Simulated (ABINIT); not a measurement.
**A short convergence ladder for Ca (Fm-3m, 1 atom in the cell)**

```yaml
crystal:
  lattice:
    - [0.00000, 2.79837, 2.79837]
    - [2.79837, 0.00000, 2.79837]
    - [2.79837, 2.79837, 0.00000]
  atoms:
    - { symbol: Ca, position: [0.00000, 0.00000, 0.00000] }
```

Base method: PBEsol, norm-conserving pseudopotentials (PseudoDojo nc-sr-04 PBEsol standard) (plane waves; ABINIT 10.0.3).

Base settings: pseudos = [Ca.upf]; ecut = 925 eV; occopt = 7; tsmear = 0.1 eV; ngkpt = 7 7 7; nshiftk = 1; shiftk = 0 0 0; potentials = PseudoDojo nc-sr-04 PBEsol standard; nband = 10; kptopt = 1.

The count of work is k-points × plane waves × bands × iterations, taken for the perfect supercell before the atom is removed; it is no time. Core times come from one kind of shared machine, to one figure; runs under 30 s give none.

**The size of a vacancy's supercell**

On Ca (Fm-3m, 2 atoms in the cell), and larger cells.

Steps: 2 x 1 x 1 supercell, one Ca atom taken out, nothing relaxed; 2 x 2 x 1 supercell, one Ca atom taken out, nothing relaxed; and so on, with the mesh thinned in proportion.

Only quantities that move along the ladder and can be compared are tabulated.

| atoms | unrelaxed vacancy energy (eV) | count of work / last | core time / last (rough) |
|---|---|---|---|
| 2 | 0.793 | 0.41 | 0.3 |
| 4 | 1.109 | 1.1 | 1.0 |
| 8 | 1.326 | 1.0 | 1 |

Smallest size that holds the unrelaxed vacancy energy within 0.1 eV: not settled: the last two steps still differ by 0.22 eV, over half the tolerance, so the ladder does not show it.

On the base run: the starting cell has typed, rounded lattice constants, without a prior relaxation at this level. Its lattice was rescaled by up to half a per cent.
